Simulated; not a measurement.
# C on the 1x1 (0001) surface of hcp Ru, one in a 1x1 cell, started at the site 'hollow Ru-Ru-Ru over Ru at depth 2.1 Å'

Calculation: PBE (plane waves to 420 eV, PAW).

Model: slab of 4 Ru layers, 6.3 Å thick at the start under the adsorbate (thin: gaps and levels are the slab's own), 12x12x1 mesh, Fermi-Dirac 0.1 eV, dipole correction, 2 atoms held, the rest relaxed; start symmetry kept, larger cells not searched; no spin, no spin-orbit, no U, no dispersion correction. At the end it is bonded to 3 Ru. In PBE it is, or lies within 0.03 eV of, the lowest of the starts that converged.

```
Property                                                                                                                   Value
--------------------------------------------------------------------------------------  ----------------------------------------
adsorption energy against an atom of graphite                                                                            1.66 eV
work function of the top face                                                                                            5.62 eV
change of the work function                                                                                              0.62 eV
change of the step from the bottom to the top vacuum level, against the clean slab                                       0.64 eV
energy released by relaxation                                                                                            1.26 eV
height of the binding atom over the mean of the host atoms within 0.3 Å of the top one                                   1.130 Å
nearest copies of the cell's top three host atoms, from the binding atom                Ru at 1.94 Å, Ru at 3.43 Å, Ru at 5.79 Å
largest move of a host atom                                                                                               0.21 Å
cost                                                                                              around 60 core-seconds (rough)
```

A negative adsorption energy means that the adsorbate is more stable on the surface than in its reference.
